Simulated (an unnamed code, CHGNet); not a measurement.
# Ladder of methods for the elastic constant C12 of tetragonal perovskite PbTiO3

Reference value: 90 GPa (measured, room temperature, no zero-point or thermal correction; as tabulated in arXiv:0803.1729).

Put these levels in order of the elastic constant C12 that they give for tetragonal perovskite PbTiO3, smallest first: CHGNet-r²SCAN, HSE06 (unnamed code), LDA (unnamed code), PBE (unnamed code), r²SCAN (unnamed code).

PBE (79.3 GPa), HSE06 (90.0 GPa), r²SCAN (100 GPa), CHGNet-r²SCAN (104 GPa), LDA (117 GPa)

Unless a cell is named, each level is at its own relaxed cell (CHGNet-r²SCAN 12.86, LDA 12.05, PBE 14.10, r²SCAN 13.25, HSE06 13.59 Å³/atom).

Differences against the reference: CHGNet-r²SCAN +15.6 %, LDA +30 %, PBE -11.9 %, r²SCAN +11.1 %, HSE06 0.0 %.

The measured value isn't corrected to a static lattice, so vibrations enter the comparison.  Density-functional levels without +SOC have no spin–orbit coupling. PBE (a 3.84, c 4.78 Å) and HSE06 (a 3.81, c 4.69 Å) relax to cells far more elongated along c than the real crystal, so HSE06's match with the measured C12 is no sign that it describes the structure well. Cutoffs differ between the levels. The unnamed code's density-functional and Hartree–Fock values are scalar-relativistic unless marked +SOC, with PAW data made under PBE.

Machine-learned potentials (CHGNet-r²SCAN) are trained on DFT data: a solid inside that data is no test of them.

Differences are worked out from the printed values.
